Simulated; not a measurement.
Defect: Ti-vacancy pair (Ti on one host Cu site, one Cu site vacant) in fcc Cu, neutral cell. The step: the Ti atom itself jumps into the vacancy (Ti-vacancy distance between ideal sites 2.57 Å throughout); the atom moves 2.21 Å along (0.00, 0.43, 0.43) of the unit cell; the moving atom starts with neighbours 4 Cu at 2.55, 2 Cu at 2.59, 4 Cu at 2.66, Cu at 2.72 Å and ends with 4 Cu at 2.55, 2 Cu at 2.59, 4 Cu at 2.66, Cu at 2.72 Å. A PBE band (plane-wave PAW, a 3×3×3 k-point mesh shifted by half a step, 32 host sites, 17 SCF runs with any check of the saddle's order, static, no finite-size correction) gives a forward barrier of 0.48 eV. The saddle point's order was not checked, and it lies on a symmetry element of the cell, where a band can be held. Forms of the defect that were not tried may lie lower. The start lies 0.080 eV above the lowest site run (PBE).

Single points at the band's start and saddle point can refine it. Rough cost of one point, in units of the band's mean SCF on the same machine:

```tsv
Level	Cost of one point
PBE, a 5×5×5 k-point mesh shifted by half a step	about 3
r2SCAN at 500 eV, a 3×3×3 k-point mesh shifted by half a step	about 3
```

### Question
Which of these move the barrier by more than 0.1 eV, and how far does each move it?

### Answer
Not one does. PBE, a 5×5×5 k-point mesh shifted by half a step: +0.03 eV; r2SCAN at 500 eV, a 3×3×3 k-point mesh shifted by half a step: 0.00 eV. Each functional is compared with PBE at the same k-points.

The program is a code for electronic structure.
